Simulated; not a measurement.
## Hypothetical P6_3/mmc PbI2, thickness series

Consider PbI2 in the 2H-MoS2 type structure (space group P6_3/mmc, No. 194; a = 4.398 Å, c = 14.845 Å; a hypothetical phase, not in the database extracts checked).

Free-standing slabs (3 atom(s) a layer) normal to the stacking axis with 15 Å of vacuum; in-plane cell relaxed.

Levels (PAW, earlier PAW set): PBE-D3(BJ) (420 eV, spin-orbit coupling left out); PBEsol-D3(BJ) (420 eV, spin-orbit coupling left out).

The base cell above is that of PBE-D3(BJ); each level relaxes its own structures.

```tsv
case	thickness between the outermost nuclei, PBE-D3(BJ)	thickness between the outermost nuclei, PBEsol-D3(BJ)
1 layer	4.11 Å	…
2 layers	11.54 Å	…
3 layers	18.96 Å	18.47 Å
4 layers	26.38 Å	25.65 Å
```

Q: What belongs in the blanks?

A: 
- 1 layer, thickness between the outermost nuclei, PBEsol-D3(BJ): 4.09 Å
- 2 layers, thickness between the outermost nuclei, PBEsol-D3(BJ): 11.28 Å

PBE-D3(BJ) lies above PBEsol-D3(BJ) in every row, by 0.02 Å to 0.73 Å. They put the cases in the same order.

Whether these cells are dynamically stable was not tested.
